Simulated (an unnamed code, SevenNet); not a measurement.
AlB2-type ZrB₂: properties by level of theory

Reference values: lattice constant a 3.17 Å (measured, room temperature, no zero-point or thermal correction; as tabulated in Zhang et al. (2020), arXiv:1911.03307); lattice parameter c 3.532 Å (measured, room temperature, no zero-point or thermal correction; as tabulated in Zhang et al. (2020), arXiv:1911.03307).

```
level (code)              lattice parameter a (Å)  lattice parameter c (Å)
------------------------  -----------------------  -----------------------
SevenNet-0 (SevenNet)                       3.181                    3.545
SevenNet-l3i5 (SevenNet)                    3.177                    3.555
PBE-D3(BJ) (unnamed code)                         3.145                    3.510
rVV10 (unnamed code)                              3.173                    3.568
HSE06 (unnamed code)                              3.158                    3.526
PBE0 (unnamed code)                               3.158                    3.525
```

Differences from the reference values (errors of the level alone only where the reference is corrected to a static lattice):

```
level          lattice constant a (%)  lattice parameter c (%)
-------------  ----------------------  -----------------------
SevenNet-0                      +0.35                    +0.37
SevenNet-l3i5                   +0.22                    +0.65
PBE-D3(BJ)                      -0.79                    -0.62
rVV10                           +0.09                    +1.02
HSE06                           -0.38                    -0.17
PBE0                            -0.38                    -0.20
```

Nearest: lattice constant a, not ranked (reference at room or unstated temperature); lattice parameter c, not ranked (reference at room or unstated temperature).

Machine-learned potentials (SevenNet-0, SevenNet-l3i5) are trained on DFT data, which may include these solids.

The unnamed code's density-functional and Hartree–Fock values are scalar-relativistic unless marked +SOC, with PAW data made under PBE.

Differences are worked out from the printed values.

The computed numbers hold no vibrational or temperature effects.

The unnamed code is a program for electronic structure.
